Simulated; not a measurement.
Take Si in the diamond structure (space group Fd-3m, No. 227; a = 5.4443 Å) as the base. Axes: x, y, z lie along the cube axes.

Method: r2SCAN, spin-orbit coupling left out.

Base values:

```
Item                  Result
-------------------  -------
Smallest direct gap  2.74 eV
Band gap             0.78 eV
```

Now apply this change: a pure shear with ε_xz = ε_zx = -0.0050; the atoms relax in the strained cell.

### Question
What does the calculation give for the smallest direct gap after the change?

### Answer
The smallest direct gap decreases by 0.11 eV (2.74 eV → 2.63 eV).

### Question
Predict the new band gap.

### Answer
The band gap decreases by 0.051 eV to 0.72 eV.

### Question
Predict the new energy relative to the base.

### Answer
The energy goes up by 0.5 meV/atom.

Stability against distortions was not tested.
